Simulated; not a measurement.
For Sc4Si3 (model structure, started from the Al4C3 type, R-3m, No. 166, 7 atoms in the cell), LDA (PAW) gives:

| Quantity | Result |
|---|---|
| equilibrium lattice constant a | 4.395 Å |
| c axis length | 27.263 Å |
| bulk modulus B0 | 35.4 GPa |
| cohesive energy | 5.31 eV/atom |

Q: What does r²SCAN (PAW) give for the same quantities?

A: 
- lattice constant a: 4.597 Å (rises by 4.6 %)
- lattice parameter c: 28.802 Å (rises by 5.6 %)
- bulk modulus: 16.4 GPa (drops by 54 %)
- cohesive energy: 4.58 eV/atom (decreases by 0.73 eV/atom)

Changes are worked out from the printed values.

Unless a cell is named, each level is at its own relaxed cell (LDA 21.71, r²SCAN 25.10 Å³/atom). The two cells respond differently: when the volume grows by 2 %, the LDA cell stretches mainly in the plane, the r²SCAN cell mainly along c. The levels may thus have settled in different minima of this soft model structure, and the large changes shouldn't be read as the usual shift between the two functionals.

The crystal itself was run without spin with LDA, r²SCAN; a magnetic state was not tried in these runs.

Caveats: the bulk modulus is −V dP/dV from two relaxed cells at ±2 % in volume (LDA, r²SCAN). The program's density-functional and Hartree–Fock values are scalar-relativistic unless marked +SOC, with PAW data made under PBE.

A model structure was made by putting elements into a prototype or built by hand; it is no filed structure, need not be a known phase, and can be a saddle point held by its symmetry.
